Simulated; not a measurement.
Antifluorite K2O was calculated with r²SCAN (PAW).

Numerical settings: plane-wave cutoff 560 eV, 10×10×10 k mesh, Fermi–Dirac smearing 0.01 eV, scalar-relativistic PAW data made under PBE.

Equation-of-state points:

| V (Å³/atom) | E − E_lowest (meV/atom) | P (GPa) |
|---|---|---|
| 20.191 | 8.77 | 2.307 |
| 20.620 | 3.75 | 1.452 |
| 21.050 | 0.90 | 0.686 |
| 21.479 | 0.00 | 0.000 |
| 21.909 | 0.84 | -0.615 |
| 22.339 | 3.24 | -1.166 |
| 22.768 | 7.04 | -1.659 |

Estimate the bulk modulus from the pressures at 21.050 and 21.909 Å³/atom, and compare it with a fit to all energies.

B = −V dP/dV. Between V = 21.050 and 21.909 Å³/atom, dP/dV = (-0.615 − (0.686))/(21.909 − 21.050) = -1.51 GPa per Å³/atom; at the midpoint 21.480 Å³/atom this gives B ≈ 32.5 GPa. The third-order Birch–Murnaghan fit gives V0 = 21.479 Å³/atom, B0 = 32.4 GPa, B′ = 4.5, which lies within 1 % of that estimate.

Measured, for comparison: equilibrium volume per atom 22.26 Å³/atom (temperature not stated, no zero-point or thermal correction; as tabulated in Syrotyuk et al. (2015), arXiv:1510.06546). Computed less measured: equilibrium volume per atom -3.5 %.

Computed values are for the static lattice.

The program is a code for electronic structure.
